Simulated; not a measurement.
Starting geometry of a relaxation of a model of amorphous Zr₂₀O₄₂Ge, as a machine-learned potential (CHGNet) left it. It is a model cell: composition and starting density were chosen by hand, and all elements were melted together.

```yaml
crystal:
  lattice:
    - [9.33929, 0.00000, 0.00000]
    - [0.00000, 9.33929, 0.00000]
    - [0.00000, 0.00000, 9.33929]
  atoms:
    - { symbol: Zr, position: [0.80030, 0.48763, 0.83498] }
    - { symbol: Zr, position: [0.82824, 0.11967, 0.91808] }
    - { symbol: Zr, position: [0.35450, 0.51667, 0.37012] }
    - { symbol: Zr, position: [0.97499, 0.24351, 0.53537] }
    - { symbol: Zr, position: [0.06646, 0.05885, 0.24169] }
    - { symbol: Zr, position: [0.38822, 0.20210, 0.15278] }
    - { symbol: Zr, position: [0.46529, 0.87543, 0.27335] }
    - { symbol: Zr, position: [0.04925, 0.38121, 0.10352] }
    - { symbol: Zr, position: [0.49215, 0.41106, 0.71082] }
    - { symbol: Zr, position: [0.63999, 0.57126, 0.14671] }
    - { symbol: Zr, position: [0.00468, 0.73147, 0.98745] }
    - { symbol: Zr, position: [0.74019, 0.57705, 0.47871] }
    - { symbol: Zr, position: [0.23824, 0.18330, 0.80632] }
    - { symbol: Zr, position: [0.62289, 0.08672, 0.62261] }
    - { symbol: Zr, position: [0.73593, 0.23293, 0.24940] }
    - { symbol: Zr, position: [0.97505, 0.90254, 0.67354] }
    - { symbol: Zr, position: [0.11229, 0.54303, 0.68347] }
    - { symbol: Zr, position: [0.33625, 0.82234, 0.62226] }
    - { symbol: Zr, position: [0.37354, 0.62464, 0.94982] }
    - { symbol: Zr, position: [0.07785, 0.71370, 0.35432] }
    - { symbol: O, position: [0.55901, 0.08349, 0.24727] }
    - { symbol: O, position: [0.34507, 0.58884, 0.64423] }
    - { symbol: O, position: [0.48389, 0.94544, 0.51380] }
    - { symbol: O, position: [0.85211, 0.07599, 0.13767] }
    - { symbol: O, position: [0.77349, 0.93769, 0.62673] }
    - { symbol: O, position: [0.58534, 0.68073, 0.34946] }
    - { symbol: O, position: [0.88278, 0.72849, 0.43956] }
    - { symbol: O, position: [0.50471, 0.41226, 0.48249] }
    - { symbol: O, position: [0.82122, 0.62046, 0.02464] }
    - { symbol: O, position: [0.83716, 0.32137, 0.03107] }
    - { symbol: O, position: [0.45730, 0.79861, 0.81440] }
    - { symbol: O, position: [0.60996, 0.82411, 0.09648] }
    - { symbol: O, position: [0.90492, 0.44747, 0.60214] }
    - { symbol: O, position: [0.98101, 0.26822, 0.29832] }
    - { symbol: O, position: [0.41263, 0.58267, 0.15990] }
    - { symbol: O, position: [0.08624, 0.58836, 0.15970] }
    - { symbol: O, position: [0.16103, 0.31618, 0.64163] }
    - { symbol: O, position: [0.14277, 0.52155, 0.44389] }
    - { symbol: O, position: [0.35067, 0.83653, 0.07006] }
    - { symbol: O, position: [0.14586, 0.18925, 0.03499] }
    - { symbol: O, position: [0.02869, 0.03174, 0.45840] }
    - { symbol: O, position: [0.40147, 0.09383, 0.96016] }
    - { symbol: O, position: [0.75029, 0.19668, 0.47430] }
    - { symbol: O, position: [0.30793, 0.75259, 0.38597] }
    - { symbol: O, position: [0.58019, 0.53082, 0.92744] }
    - { symbol: O, position: [0.02496, 0.44915, 0.88531] }
    - { symbol: O, position: [0.65702, 0.56543, 0.67612] }
    - { symbol: O, position: [0.56413, 0.34411, 0.16154] }
    - { symbol: O, position: [0.43177, 0.19709, 0.68956] }
    - { symbol: O, position: [0.69514, 0.28837, 0.77323] }
    - { symbol: O, position: [0.95010, 0.92688, 0.90072] }
    - { symbol: O, position: [0.33161, 0.40400, 0.87284] }
    - { symbol: O, position: [0.26165, 0.35721, 0.23939] }
    - { symbol: O, position: [0.18207, 0.68286, 0.86443] }
    - { symbol: O, position: [0.12208, 0.76016, 0.58116] }
    - { symbol: O, position: [0.28491, 0.04148, 0.26756] }
    - { symbol: O, position: [0.64601, 0.01690, 0.86163] }
    - { symbol: O, position: [0.03835, 0.85356, 0.18107] }
    - { symbol: O, position: [0.96630, 0.13951, 0.73559] }
    - { symbol: O, position: [0.21545, 0.98241, 0.71938] }
    - { symbol: O, position: [0.77172, 0.46173, 0.29362] }
    - { symbol: O, position: [0.92739, 0.68048, 0.76397] }
    - { symbol: Ge, position: [0.50102, 0.92107, 0.95864] }
```

Method: PBE, scalar-relativistic without spin-orbit coupling (plane waves to 420 eV, PAW). Sampling: the zone centre alone; Fermi-Dirac width 0.02 eV; no spin polarisation. The cell may change its shape at fixed volume.

Cut-offs for bonds: Zr-Zr 3.41 Å, Zr-O 2.58 Å, Zr-Ge 3.03 Å, O-O 1.58 Å, O-Ge 2.23 Å, Ge-Ge 2.81 Å. Two cations that share two anions don't count as bonded, nor two that share one unless they lie closer than Zr-Zr 3.32 Å, Zr-Ge 2.94 Å, Ge-Ge 2.57 Å.

**Question.** What does the relaxation do?

**Answer.** The energy falls by 24 meV/atom in 34 steps, and the largest force component goes from 0.48 to 0.023 eV/Å. Self-consistency was reached. Stress components of up to 1.3 GPa stay. Mean coordination at one set of cut-offs (metal atoms count anions alone where O, N, F or Cl are present): Zr 6.35 to 6.25, O 3.14 to 3.12, Ge 5.00 to 6.00.

**Question.** Which 12 atoms move most, and how (Å, apart from the cell's own change and a common shift)?

**Answer.** 
```
atom     dx     dy     dz
----  -----  -----  -----
O48   -0.66  -0.32   0.80
O59   -0.82  -0.26  -0.18
O40   -0.68  -0.35   0.17
O22    0.24   0.49   0.56
Zr19   0.33   0.68  -0.12
Zr13   0.48   0.07  -0.58
O28    0.15   0.72   0.06
O31    0.07   0.72  -0.07
O26    0.57   0.40  -0.19
O21   -0.07  -0.24  -0.60
O52   -0.11   0.00  -0.60
O38    0.57  -0.10   0.18
```
